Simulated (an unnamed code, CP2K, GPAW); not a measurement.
**Code comparison for SnSe (Pnma, 8 atoms in the cell)**

Band-structure calculation.

```yaml
crystal:
  lattice:
    - [11.92574, 0.00000, 0.00000]
    - [0.00000, 4.21868, 0.00000]
    - [0.00000, 0.00000, 4.80621]
  atoms:
    - { symbol: Sn, position: [0.61879, 0.75000, 0.37655] }
    - { symbol: Sn, position: [0.38121, 0.25000, 0.62345] }
    - { symbol: Sn, position: [0.88121, 0.25000, 0.87655] }
    - { symbol: Sn, position: [0.11879, 0.75000, 0.12345] }
    - { symbol: Se, position: [0.14855, 0.25000, 0.50918] }
    - { symbol: Se, position: [0.85145, 0.75000, 0.49082] }
    - { symbol: Se, position: [0.35145, 0.75000, 0.00918] }
    - { symbol: Se, position: [0.64855, 0.25000, 0.99082] }
```

Shared settings, as the unnamed code writes them: kpoints.mp_grid.grid = 1 3 3; scf.occupations.method = fixed. Potentials and cutoffs stand in the table.

```json
[
 {"code": "unnamed code", "model": "PBE, default PAW files", "gap along the path (eV)": "0.79", "smallest direct gap (eV)": "1.13", "cutoff": "30.9 Ry"},
 {"code": "GPAW", "model": "PBE, GPAW PAW datasets PBE (gpaw-data 1.0.1)", "gap along the path (eV)": "0.77", "smallest direct gap (eV)": "1.09", "cutoff": "600 eV"},
 {"code": "CP2K", "model": "PBE, GPW, DZVP-MOLOPT-SR-GTH basis, GTH-PBE potentials (GTH_POTENTIALS)", "gap along the path (eV)": "0.77", "smallest direct gap (eV)": "1.11", "cutoff": "grid 400 Ry"}
]
```

The spread over the programs that give each value: gap along the path within 0.02 eV; smallest direct gap within 0.04 eV. The programs sample the path at different k-points (GPAW at 40, CP2K at 100), so part of these small differences can come from the sampling and not from the potentials or bases.

CP2K uses small atom-centred bases, whose incompleteness enters pressures, forces and empty levels differently from a plane-wave cutoff.

The starting cell comes from a database of computed structures (which also holds hypothetical and non-ambient phases and stackings), without a prior relaxation at this level. Its lattice was rescaled by a random factor within 2.5 % of one.

Left out of this page: Quantum ESPRESSO (stopped by limits of time or memory).

Keys are those of the unnamed code.
